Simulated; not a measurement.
Short convergence ladder for a (001) slab of AgF (cut from a parent of space group no. 225; 8 atoms in the cell)

```
CELL_PARAMETERS angstrom
      3.46978     0.00000     0.00000
     -3.46978     3.46978     0.00000
      0.00000     0.00000    21.36051
ATOMIC_POSITIONS crystal
  Ag 0.00000 0.00000 0.44257
  Ag 0.00000 0.50000 0.32771
  Ag 0.00000 0.00000 0.67229
  Ag 0.00000 0.50000 0.55743
  F  0.00000 0.50000 0.44257
  F  0.00000 0.00000 0.32771
  F  0.00000 0.50000 0.67229
  F  0.00000 0.00000 0.55743
```

Base method: PBEsol, default PAW files made with PBE (plane waves).

Base settings: basis.ecutwfc = 30.9 Ry; kpoints.mp_grid.grid = 10 10 1; hamiltonian.xc = pbesol; hamiltonian.pseudopotentials = {kind: paw} (the program's default PAW files); scf.occupations.method = gaussian; scf.occupations.width = 0.0073 Ry.

The count of work is k-points × plane waves × bands × iterations; it is no time. Core times come from one kind of shared machine, to one figure; runs under 30 s give none.

**The k-point mesh**

Only quantities that move along the ladder and can be compared are tabulated.

| kpoints.mp_grid.grid | free energy less the last step's (meV/atom) | largest difference of a force vector from the last step's (eV/Å) | count of work / last | core time / last (rough) |
|---|---|---|---|---|
| 3 3 1 | 7.13 | 0.016 | 0.024 | – |
| 4 4 1 | -1.78 | 0.006 | 0.044 | – |
| 5 5 1 | -0.58 | 0.006 | 0.048 | – |
| 6 6 1 | -0.89 | 0.002 | 0.058 | – |
| 7 7 1 | -0.26 | 0.001 | 0.058 | – |
| 8 8 1 | -0.08 | 0.003 | 0.077 | – |
| 10 10 1 | 0.10 | 0.002 | 0.12 | – |
| 11 11 1 | 0.06 | 0.001 | 0.12 | – |
| 13 13 1 | 0.02 | 0.000 | 0.16 | – |
| 16 16 1 | -0.03 | 0.000 | 0.26 | 0.3 |
| 18 18 1 | -0.01 | 0.000 | 0.28 | – |
| 21 21 1 | 0.01 | 0.000 | 0.39 | 0.6 |
| 25 25 1 | 0.00 | 0.000 | 0.53 | 0.6 |
| 29 29 1 | 0.00 | 0.000 | 0.70 | 0.8 |
| 34 34 1 | 0.00 | 0.000 | 1.0 | 1 |

Coarsest kpoints.mp_grid.grid that holds the forces within 0.005 eV/Å of the last step, with all finer ones: 6 6 1, at 0.058 of the last step's count of work; the step before is off by 0.006 eV/Å.

Coarsest kpoints.mp_grid.grid that holds the free energy within 0.5 meV/atom of the last step, with all finer ones: 7 7 1, at 0.058 of the last step's count of work; the step before is off by 0.89 meV/atom.

On the base run: the starting cell comes from a database of computed structures (which also holds hypothetical and non-ambient phases and stackings), without a prior relaxation at this level. The slab is cut from that crystal, and its faces are unrelaxed. Its lattice was rescaled by up to half a per cent. Spin polarisation is off, though cut faces can carry moments; the slab shows no gap at this level, although real AgF is an insulator, so the mesh is converged here for a metal-like state.

Keys are those of the program.
